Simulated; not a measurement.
Fluorite HgF₂, treated with HSE06 (plane waves, PAW).

Run with plane-wave cutoff 500 eV, 6×6×6 k mesh, gaussian smearing 0.02 eV, scalar-relativistic PAW data made under PBE.

Cell (relaxed at this level):

```cif
data_F8Hg4
_chemical_formula_sum 'Hg4 F8'
_space_group_name_H-M_alt 'Fm-3m'
_space_group_IT_number 225
_space_group_name_Hall '-F 4 2 3'
_cell_length_a 5.56526
_cell_length_b 5.56526
_cell_length_c 5.56526
_cell_angle_alpha 90.000
_cell_angle_beta 90.000
_cell_angle_gamma 90.000
loop_
_atom_site_label
_atom_site_type_symbol
_atom_site_symmetry_multiplicity
_atom_site_Wyckoff_symbol
_atom_site_fract_x
_atom_site_fract_y
_atom_site_fract_z
_atom_site_occupancy
Hg1 Hg 4 a 0.00000 0.00000 0.00000 1
F1 F 8 c 0.25000 0.25000 0.25000 1
```
(The calculation used a cell of 3 atoms; values per cell refer to that cell.)

Task: What does this level give for the band gap?

Result: 
- band gap = 2.90 eV (on the SCF k mesh)

Spin–orbit coupling is not included.

The computed numbers hold no vibrational or temperature effects.

The result took about 3 core-minutes (a rough figure).
